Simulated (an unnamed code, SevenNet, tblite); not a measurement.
# Lattice parameter a of cubic perovskite PbTiO₃ (cubic high-temperature phase): levels of theory against measurement

Reference value: 3.93 Å (measured, 0 K, cubic phase extrapolated to 0 K; as tabulated in Bilc et al. (2008), arXiv:0805.0753).

Question: What do GFN1-xTB, SevenNet-0, LDA, PBE, PBEsol, r²SCAN, PBE0 give, and how far is each from the reference?

Answer: 
```
level (code)           value (Å)  difference (%)
---------------------  ---------  --------------
GFN1-xTB (tblite)          3.772           -4.02
SevenNet-0 (SevenNet)      3.972           +1.07
LDA (unnamed code)               3.884           -1.17
PBE (unnamed code)               3.967           +0.94
PBEsol (unnamed code)            3.919           -0.28
r²SCAN (unnamed code)            3.935           +0.13
PBE0 (unnamed code)              3.922           -0.20
```

Nearest, and too close to rank with a margin of 0.33 % (twice that across the reference) picked here for doubts on the reference and the settings, and for temperature and zero-point motion: r²SCAN (+0.13 %), PBE0 (-0.20 %), PBEsol (-0.28 %). GFN1-xTB (-4.02 %) lies farthest from it. Within 2 %: SevenNet-0, LDA, PBE, PBEsol, r²SCAN, PBE0. The lowest first-principles rung that does so: DFT without exact exchange (LDA, PBE, PBEsol, r²SCAN).

The measured value isn't corrected to a static lattice, so vibrations enter the comparison. A static lattice is as a rule a little smaller than the measured one.  Density-functional levels without +SOC have no spin–orbit coupling. GFN1-xTB: the method was fitted mainly to molecules. GFN1-xTB: the run uses a supercell at the zone centre in place of a k mesh. GFN1-xTB, SevenNet-0, LDA, PBE, PBEsol, r²SCAN, PBE0: the relaxation could not lower the start's symmetry, so the cell can be a saddle point above a distorted one. Cutoffs and k meshes differ between the levels. The unnamed code's density-functional and Hartree–Fock values are scalar-relativistic unless marked +SOC, with PAW data made under PBE.

Machine-learned potentials (SevenNet-0) are trained on DFT data, which may include these solids.

Differences are worked out from the printed values.

The unnamed code is an electronic-structure program.
